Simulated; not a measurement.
Starting geometry of a relaxation of a model of amorphous Si₁₆Ba₈O₄₀, as a machine-learned potential (CHGNet) left it. It is a model cell: composition and starting density were chosen by hand, and all elements were melted together.

```
CELL_PARAMETERS angstrom
     10.13430     0.00000     0.00000
      0.00000    10.13430     0.00000
      0.00000     0.00000    10.13430
ATOMIC_POSITIONS crystal
  Si 0.88314 0.31213 0.12054
  Si 0.02239 0.23373 0.39343
  Si 0.06123 0.44420 0.91097
  Si 0.95354 0.73269 0.24643
  Si 0.66820 0.08372 0.04127
  Si 0.44328 0.51873 0.26932
  Si 0.10665 0.68799 0.77483
  Si 0.17376 0.57272 0.16248
  Si 0.19263 0.86678 0.21764
  Si 0.43779 0.79364 0.38028
  Si 0.61083 0.05420 0.74485
  Si 0.17510 0.35836 0.62365
  Si 0.36001 0.22717 0.78825
  Si 0.40136 0.55304 0.54241
  Si 0.39826 0.54509 0.81920
  Si 0.84874 0.17618 0.62439
  Ba 0.68258 0.67721 0.09487
  Ba 0.76154 0.97165 0.35180
  Ba 0.98898 0.01310 0.93449
  Ba 0.31490 0.22025 0.14933
  Ba 0.64963 0.37254 0.90253
  Ba 0.37306 0.87442 0.93274
  Ba 0.16484 0.94853 0.56768
  Ba 0.86685 0.54202 0.53530
  O  0.27316 0.23091 0.64586
  O  0.47491 0.68107 0.26472
  O  0.16924 0.47495 0.03185
  O  0.71017 0.07476 0.87984
  O  0.78995 0.43713 0.11884
  O  0.48149 0.47836 0.42370
  O  0.03302 0.58701 0.23908
  O  0.05078 0.68575 0.62634
  O  0.52509 0.92455 0.74875
  O  0.28601 0.13664 0.89360
  O  0.25751 0.62129 0.80030
  O  0.80644 0.16457 0.10369
  O  0.97261 0.09473 0.68368
  O  0.26205 0.47993 0.56867
  O  0.71450 0.07737 0.62075
  O  0.51296 0.18926 0.74707
  O  0.18906 0.98512 0.11478
  O  0.83113 0.71330 0.34652
  O  0.27858 0.50099 0.26165
  O  0.06244 0.34957 0.50634
  O  0.37789 0.38292 0.84464
  O  0.65778 0.94169 0.10979
  O  0.22024 0.72589 0.13057
  O  0.49084 0.61482 0.92546
  O  0.91431 0.79576 0.10703
  O  0.06464 0.83708 0.31622
  O  0.51019 0.43770 0.15612
  O  0.10926 0.38250 0.76950
  O  0.80822 0.32095 0.67862
  O  0.00523 0.59113 0.86980
  O  0.54071 0.17531 0.05166
  O  0.48625 0.54658 0.67863
  O  0.31407 0.88397 0.32392
  O  0.36836 0.70568 0.50091
  O  0.14029 0.13194 0.37912
  O  0.97249 0.32388 0.97795
  O  0.87860 0.18528 0.45608
  O  0.98544 0.29727 0.24653
  O  0.55614 0.88251 0.42224
  O  0.12887 0.83834 0.82316
```

These are PBE, scalar-relativistic without spin-orbit coupling (plane waves to 420 eV, PAW) values and carry that method's errors. Sampling: the zone centre alone; Fermi-Dirac width 0.02 eV; no spin polarisation. The cell may change its volume and shape.

Cut-offs for bonds: Si-Si 2.60 Å, Si-Ba 3.59 Å, Si-O 1.94 Å, Ba-Ba 4.73 Å, Ba-O 3.30 Å, O-O 1.58 Å. Two cations that share two anions don't count as bonded, nor two that share one unless they lie closer than Si-Si 2.38 Å, Si-Ba 3.49 Å, Ba-Ba 4.60 Å.

Q: What does the relaxation do?

A: The energy falls by 10 meV/atom in 30 steps, and the largest force component goes from 0.40 to 0.021 eV/Å. The run converged. The volume changes by +2.4 %, to 1066.1 Å³ (the energy change holds a step of up to some meV/atom where a fresh plane-wave basis is taken at the new cell). Stress components of up to 0.0 GPa stay. Mean coordination at one set of cut-offs (metal atoms count anions alone where O, N, F or Cl are present): Si 4.12 to 4.12 (close Ba atoms are counted here beside O, so the excess over four is no extra oxygen), Ba 6.88 to 6.62, O 2.98 to 2.92.

Q: Which 12 atoms move most, and how (Å, apart from the cell's own change and a common shift)?

A: 
| atom | dx | dy | dz |
|---|---|---|---|
| O59 | -0.99 | -0.38 | 0.15 |
| O51 | 0.06 | -0.14 | 0.64 |
| Ba20 | 0.44 | 0.10 | -0.35 |
| Ba21 | 0.16 | 0.15 | -0.50 |
| O61 | -0.43 | 0.29 | 0.04 |
| O30 | -0.29 | -0.03 | 0.39 |
| O55 | 0.26 | 0.27 | -0.30 |
| O31 | 0.10 | -0.03 | -0.45 |
| O50 | 0.37 | -0.16 | -0.20 |
| Si2 | -0.43 | -0.01 | 0.08 |
| O42 | 0.37 | -0.13 | -0.18 |
| O29 | -0.02 | -0.05 | -0.42 |
